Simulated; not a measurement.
# PtSe2, pressure series

The reference is PtSe2 in the CdI2 type structure (space group P-3m1, No. 164; a = 3.7391 Å, c = 4.6295 Å; layered).

Cell and atoms are relaxed at each pressure.

All numbers come from PBEsol-D3(BJ) (PAW, no spin-orbit coupling).

```
pressure (GPa)  volume per atom (Å³/atom)
--------------  -------------------------
-2                                 19.203
-1                                 18.922
0                                  18.685
0.3                                18.620
0.7                                18.536
3                                  18.106
5                                       ?
7.5                                17.437
10                                 17.125
```

**Question.** Fit the third-order Birch–Murnaghan form P(V) = (3B₀/2)[(V₀/V)^(7/3) − (V₀/V)^(5/3)]·[1 + (3/4)(B₀′ − 4)((V₀/V)^(2/3) − 1)] (squares taken in P) to the rows shown and predict the withheld row.

**Answer.** Least squares on the printed values gives V₀ = 18.690 Å³/atom, B₀ = 83.4 GPa, B₀′ = 7.4; this predicts 17.780 Å³/atom, and the run gives 17.788 Å³/atom, 0.008 higher.

Load acts through the strain it causes; cell and atoms are relaxed under it. No phonon test of stability was made. Competing high-pressure phases were not computed. The final runs are not spin-polarised.
